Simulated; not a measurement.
Input and output of a zone-centre phonon calculation for InHO2 (Pmn2_1, 8 atoms in the cell).

Computed with LDA (PW92), default PAW files made with PBE (plane waves).

```yaml
crystal:
  lattice:
    - [3.28201, 0.00000, 0.00000]
    - [0.00000, 4.56757, 0.00000]
    - [0.00000, 0.00000, 5.27562]
  atoms:
    - { symbol: In, position: [0.00000, 0.72794, 0.00035] }
    - { symbol: In, position: [0.50000, 0.27206, 0.50035] }
    - { symbol: H, position: [0.00000, 0.80110, 0.47911] }
    - { symbol: H, position: [0.50000, 0.19890, 0.97911] }
    - { symbol: O, position: [0.00000, 0.52282, 0.63851] }
    - { symbol: O, position: [0.50000, 0.47718, 0.13851] }
    - { symbol: O, position: [0.00000, 0.98158, 0.36403] }
    - { symbol: O, position: [0.50000, 0.01842, 0.86403] }
```

Reference input (self-consistent single point, DFT, LDA (PW92), plane waves, default PAW files made with PBE): basis.ecutwfc = 420 eV; kpoints.mp_grid.grid = 8 6 5; hamiltonian.xc = lda; hamiltonian.pseudopotentials = {kind: paw} (the program's default PAW files); scf.occupations.method = fermi_dirac; scf.occupations.width = 0.01 eV. This run's input differs from it in these lines:

Input:
```diff
@@ -15,3 +15,3 @@
 basis:
-  ecutwfc: 420.0
+  ecutwfc: 210.0
 kpoints:
@@ -25,8 +25,7 @@
   occupations:
-    method: fermi_dirac
-    width: 0.01
-output:
-  forces: true
-  eigenvalues: true
-  stress: true
+    method: fixed
+phonons:
+  method: dfpt
+  dielectric: true
+  rigid_motions: translations
```

Output (repeated stretches shortened):

```
SCF iter   1: F=—  HF=-13140.187797 eV  |F-HF|=—  |Δ(HF+E_count)|=         —  Δρ=1.40e-1  dr2=7.03e0  ethr=1.77e-3  ⟨swp⟩=4.2  Hψ=13891  notcnv=0  defer=686
all-band conjugate gradients solve this SCF's bands
preconditioner: auto → Resta (q_TF=auto, 2.544 Å⁻¹)
SCF iter   2: F=—  HF=-13137.333802 eV  |F-HF|=—  |Δ(HF+E_count)|=    2.85e0  Δρ=4.16e-2  dr2=3.76e-1  ethr=1.77e-3  ⟨swp⟩=2.1  Hψ=8641  notcnv=0  defer=650
   [... lines left out ...]
SCF iter   7: F=—  HF=-13137.143263 eV  |F-HF|=—  |Δ(HF+E_count)|=   1.92e-6  Δρ=2.82e-5  dr2=3.85e-7  ethr=1.30e-8  ⟨swp⟩=2.6  Hψ=6801  notcnv=0  defer=464
SCF iter   8: F=—  HF=-13137.143262 eV  |F-HF|=—  |Δ(HF+E_count)|=   7.57e-7  Δρ=4.67e-6  dr2=1.43e-8  ethr=7.41e-10  ⟨swp⟩=2.0  Hψ=6826  notcnv=0  defer=457
SCF iter   9: F=—  HF=-13137.143262 eV  |F-HF|=—  |Δ(HF+E_count)|=  6.91e-11  Δρ=7.23e-7  dr2=4.94e-10  ethr=2.75e-11  ⟨swp⟩=2.1  Hψ=5070  notcnv=0  defer=457
SCF iter  10: F=-13137.143262 eV  HF=-13137.143262 eV  |F-HF|=1.09e-11  |Δ(HF+E_count)|=  2.18e-11  Δρ=1.86e-7  dr2=2.45e-11  ethr=1.00e-12  ⟨swp⟩=12.6  Hψ=26570  notcnv=0
SCF 1 converged in 10 iterations: F = -13137.143262 eV  dr2 = 2.45e-11
DFPT response loops at Γ: preconditioner auto → Resta (q_TF=auto, 2.544 Å⁻¹)  ε∞=6.5 (no band partly filled) …
── the response to a field inside a basis, on 8×6×6 k-points: an SCF that follows is theirs, and a resumed run solves both again ──
Crystal: 8 atoms, lattice volume = 79.086 Å³
Bands: 27, of which v1, the nominal top of the filled ones, is band 26 counted from 1 (25 counted from 0)
k-points: 36 of 288 (time reversal used)
Initial density: handed on by an earlier stage of this run
Initial wavefunctions: pseudopotential atomic-orbital guess (no wavefunctions were taken with the density)
Eigensolver: Dense (36 Hₖ)
   [... lines left out ...]
WARN: field response: ε∞ stands inside a basis, on 8×6×6 points …
Free energy (F): -13137.143262 eV
Fermi energy:    7.251148 eV
   [... lines left out ...]
  optical modes at Γ + LO–TO along q̂ = [0.0000, 1.0000, 0.0000]:
      ω (cm⁻¹)  modes    IR ((D/Å)²/amu)
        119.19      1             0.0000
        183.65      1             0.6820
        223.81      1             0.1455
   [... 18 lines left out ...]
  optical modes at Γ + LO–TO along q̂ = [0.0000, 0.0000, 1.0000]:
      ω (cm⁻¹)  modes    IR ((D/Å)²/amu)
        119.19      1             0.0000
        188.92      1             0.1466
        218.23      1             1.0275
   [... 18 lines left out ...]
```

The run's two SCFs took 18 iterations together. 

Summary of the result:
Free energy E − TS (on the zero of these files): -13137.1433 eV
Top of the valence band (on the code's own zero): 7.25 eV
Gap on the k-point mesh: 1.41 eV
Zone-centre frequencies (cm⁻¹; negative means imaginary): 0, 0, 0, 119, 184, 218, 326, 333, 359, 380, 397, 452, 537, 559, 580, 606, 693, 787, 1111, 1139, 1246, 1286, 2361, 2384
ε∞ from the field response's own 8×6×6 k-point mesh, which may be far from converged in small-gap cells (xx, yy, zz): 4.27, 4.26, 4.37
Born charges (mean of the diagonal, e): In 3.33, In 3.33, H 0.79, H 0.79, O -2.13, O -2.13, O -1.98, O -1.98

The starting cell comes from a database of computed structures (which also holds hypothetical and non-ambient phases and stackings), without a prior relaxation at this level: in the reference run, forces of up to 0.72 eV/Å are left on the atoms, so the frequencies aren't those of a relaxed structure. Its lattice was rescaled by up to half a per cent. The cutoff is half the reference run's 420 eV, and the results are far from converged: the reference run at 420 eV gives a gap of 1.98 eV and a free energy of -13168.281 eV. The frequencies, ε∞ and Born charges here come from a run set to so low a cutoff, and aren't predictions for the material. The frequencies listed for the zone centre hold no LO-TO term.

Cost on one core of a shared machine: roughly 8 min.
